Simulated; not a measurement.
Input and output of a self-consistent single point for TlSn (P4/mmm, 16 atoms in the cell) (unnamed code).

Method: PBEsol, default PAW files made with PBE (plane waves; the unnamed code).

The change in words: 2 x 2 x 2 supercell, mesh divided and rounded up; kpoints.mp_grid.grid: 9 9 8 → 5 5 4. Reference geometry:
```xyz
2
Lattice="3.6147 0.0000 0.0000 0.0000 3.6147 0.0000 0.0000 0.0000 4.3750" Properties=species:S:1:pos:R:3 pbc="T T T"
Tl     0.0000     0.0000     0.0000
Sn     1.8074     1.8074     2.1875
```

Reference input (self-consistent single point, DFT, PBEsol, plane waves, default PAW files made with PBE): kpoints.mp_grid.grid = 9 9 8; hamiltonian.xc = pbesol; hamiltonian.pseudopotentials = {kind: paw} (the program's default PAW files); scf.occupations.method = fermi_dirac; scf.occupations.width = 0.1 eV. This run's input differs from it in these lines:

Unnamed-code input:
```diff
@@ -3,10 +3,24 @@
   lattice:
-    - [3.61473000, 0.00000000, 0.00000000]
-    - [0.00000000, 3.61473000, 0.00000000]
-    - [0.00000000, 0.00000000, 4.37500000]
+    - [7.22946000, 0.00000000, 0.00000000]
+    - [0.00000000, 7.22946000, 0.00000000]
+    - [0.00000000, 0.00000000, 8.75000000]
   atoms:
     - { symbol: Tl, position_ang: [0.00000000, 0.00000000, 0.00000000] }
+    - { symbol: Tl, position_ang: [0.00000000, 0.00000000, 4.37500000] }
+    - { symbol: Tl, position_ang: [0.00000000, 3.61473000, 0.00000000] }
+    - { symbol: Tl, position_ang: [0.00000000, 3.61473000, 4.37500000] }
+    - { symbol: Tl, position_ang: [3.61473000, 0.00000000, 0.00000000] }
+    - { symbol: Tl, position_ang: [3.61473000, 0.00000000, 4.37500000] }
+    - { symbol: Tl, position_ang: [3.61473000, 3.61473000, 0.00000000] }
+    - { symbol: Tl, position_ang: [3.61473000, 3.61473000, 4.37500000] }
     - { symbol: Sn, position_ang: [1.80736500, 1.80736500, 2.18750000] }
+    - { symbol: Sn, position_ang: [1.80736500, 1.80736500, 6.56250000] }
+    - { symbol: Sn, position_ang: [1.80736500, 5.42209500, 2.18750000] }
+    - { symbol: Sn, position_ang: [1.80736500, 5.42209500, 6.56250000] }
+    - { symbol: Sn, position_ang: [5.42209500, 1.80736500, 2.18750000] }
+    - { symbol: Sn, position_ang: [5.42209500, 1.80736500, 6.56250000] }
+    - { symbol: Sn, position_ang: [5.42209500, 5.42209500, 2.18750000] }
+    - { symbol: Sn, position_ang: [5.42209500, 5.42209500, 6.56250000] }
 kpoints:
-  mp_grid: { grid: [9, 9, 8] }
+  mp_grid: { grid: [5, 5, 4] }
 hamiltonian:
```

Output, abridged:

```
SCF iter   1: F=—  HF=-137962.871255 eV  |F-HF|=—  |Δ(HF+E_count)|=         —  Δρ=2.33e-3  dr2=2.18e-2  ethr=1.77e-3  ⟨swp⟩=6.7  Hψ=9546  notcnv=0  defer=20
all-band conjugate gradients solve this SCF's bands
preconditioner: auto → Kerker (q_TF=auto, 2.408 Å⁻¹)
SCF iter   2: F=—  HF=-137962.854821 eV  |F-HF|=—  |Δ(HF+E_count)|=   1.64e-2  Δρ=1.15e-3  dr2=5.54e-3  ethr=1.01e-5  ⟨swp⟩=2.1  Hψ=3932  notcnv=0  defer=29
   [... lines left out ...]
SCF iter   4: F=—  HF=-137962.852809 eV  |F-HF|=—  |Δ(HF+E_count)|=   6.56e-5  Δρ=1.17e-4  dr2=8.16e-5  ethr=8.57e-8  ⟨swp⟩=2.0  Hψ=4237  notcnv=0  defer=29
SCF iter   5: F=—  HF=-137962.852145 eV  |F-HF|=—  |Δ(HF+E_count)|=   6.64e-4  Δρ=4.15e-5  dr2=1.12e-5  ethr=3.78e-8  ⟨swp⟩=2.7  Hψ=4301  notcnv=0  defer=29
SCF iter   6: F=—  HF=-137962.852141 eV  |F-HF|=—  |Δ(HF+E_count)|=   3.88e-6  Δρ=5.58e-6  dr2=2.85e-7  ethr=5.19e-9  ⟨swp⟩=2.0  Hψ=4230  notcnv=0  defer=29
SCF iter   7: F=-137962.852141 eV  HF=-137962.852141 eV  |F-HF|=7.95e-9  |Δ(HF+E_count)|=   3.74e-8  Δρ=1.15e-6  dr2=1.65e-8  ethr=4.63e-11  ⟨swp⟩=10.7  Hψ=10734  notcnv=0
SCF 1 converged in 7 iterations: F = -137962.852141 eV  dr2 = 1.65e-8
Free energy (F): -137962.852141 eV
Internal energy: -137962.505054 eV  (E = F + TS)
E sigma→0 (E₀):  -137962.678598 eV
Entropy (-TS):   -0.347087 eV (-21.693 meV/atom)
Fermi energy:    10.033095 eV
--- Forces (eV/Å), atoms counted from 1 ---
  atom   1  Tl     0.00000000    -0.00000000     0.00000000
   [... zero for the other atoms too ...]
--- Stress (GPa, compression-positive) ---
       -2.203064       0.000000       0.000000
       -0.000000      -2.203064       0.000000
        0.000000       0.000000      -0.573927
  P = ⅓ Tr σ = -1.6600 GPa (-16.600 kbar)
  The stress holds the Pulay correction. Without it, at fixed plane waves, as pw.x and ABINIT print it: P = -1.6944 GPa
```

The run converged in 7 iterations. Against the reference run the free energy rises by 12.1 meV/atom and the pressure goes from -1.78 to -1.66 GPa. The crystal is the same in both runs, so these differences are no effect of the supercell but k-mesh error: after rounding up, the two meshes don't sample the same k-points, and this metal isn't converged with them.

The starting cell comes from a database of published, mostly measured structures (it also holds non-ambient and calculated ones), without a prior relaxation at this level. The unnamed code's pressure includes its estimate of the finite-basis (Pulay) stress.

Cost on one core of a shared machine: roughly 60 s.
